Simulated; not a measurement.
A set of cells, compared by their band gap.

Cell A: NaCl (rock salt, Fm-3m), 2 atoms in the cell, k-point mesh 10×10×10 on the run's own vectors.
```
CELL_PARAMETERS angstrom
      0.00000     2.84620     2.84620
      2.84620     0.00000     2.84620
      2.84620     2.84620     0.00000
ATOMIC_POSITIONS crystal
  Na 0.00000 0.00000 0.00000
  Cl 0.50000 0.50000 0.50000
```

Cell B: a sheet of composition NaCl, 2 atoms, hexagonal cell of 4.54 Å (17.9 Å²), symmetry P-6m2, 0.0 Å thick under 16 Å of vacuum, in-plane vectors relaxed; planes from bottom to top: NaCl, all atoms in one plane; a model cell; spin state with PBE: run without spin, k-point mesh 12×12×1.
```xyz
2
Lattice="4.5405 0.0000 0.0000 -2.2702 3.9322 0.0000 0.0000 0.0000 16.0000" Properties=species:S:1:pos:R:3 pbc="T T T"
Na     2.2702     1.3107     8.0000
Cl     0.0000     2.6214     8.0000
```

All numbers come from an electronic-structure code, plane waves with PAW, the program's default PAW set, cutoff 420 eV, 500 eV for r2SCAN. The structures are at rest with PBE; other levels are single points on them. HSE06 runs on coarser k-point meshes, which give the PBE gaps of the finer ones within 0.03 eV. Neutral cells; Fermi-Dirac smearing of at most 0.05 eV in the solids, energies taken to zero width. The lattices are those relaxed with PBE, so at other levels the solids can be strained, which adds to the spread. A dispersion term ran beside these levels; it doesn't touch the electrons. Gaps are highest filled to lowest empty Kohn-Sham level on the run's k-point mesh, states of defects and surfaces included; edges off the mesh make the true gap smaller, and under 0.08 eV counts as none.

Problem. Give the band gap (eV) at the level PBE, cell by cell.

Solution. 
```tsv
cell	PBE
A	5.00 (direct)
B	5.04
```

With PBE the value differs by no more than 0.04 eV between the cells.

Problem. How do the other levels compare?

Solution. 
| cell | r2SCAN | HSE06 |
|---|---|---|
| A | 5.79 (direct) | 6.37 |
| B | 5.88 | 6.29 |

With r2SCAN the value of B exceeds that of A by 0.09 eV. With HSE06 the value of A exceeds that of B by 0.08 eV.
